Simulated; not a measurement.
F on the 1x1 (111) surface of fcc Pd, one in a 1x1 cell, energies for each (6.7 Å²). Energies are against ½ F2(g), without zero-point or thermal terms; each row is named by its start.

All values below come from PBE (plane waves to 420 eV, PAW).

Slab: 4 Pd atoms, one a layer, 6.8 Å thick at the start under the adsorbate (thin: gaps and levels are the slab's own); k 12x12x1, smearing 0.1 eV, dipole-corrected; 2 atoms held, the rest relaxed; each run with such symmetry as its start has; no spin, no spin-orbit, no U, no dispersion correction.

A negative adsorption energy means that the adsorbate is more stable on the surface than in its reference. Heights count from the host atoms within 0.3 Å of the top one. In the run from the bridge, the whole top Pd layer also slid sideways by 0.4 Å, which the symmetry of the other three starts forbids, so its energy isn't that of F on an unshifted surface.

| starting site | E_ads (eV) | height (Å) | nearest host atom (Å) | bonded to | Δ work function (eV) | lateral drift (Å) |
|---|---|---|---|---|---|---|
| top Pd | -1.37 | 1.88 | Pd 1.88 | Pd | 4.19 | 0.0 |
| hollow Pd-Pd-Pd over Pd at depth 2.3 Å | -1.23 | 1.54 | Pd 2.23 | 3 Pd | 3.50 | 0.0 |
| hollow Pd-Pd-Pd over Pd at depth 4.5 Å | -1.40 | 1.51 | Pd 2.21 | 3 Pd | 3.25 | 0.0 |
| bridge Pd-Pd (span 2.8 Å) | -1.52 | 1.53 | Pd 2.08 | 2 Pd | 3.14 | 0.3 |
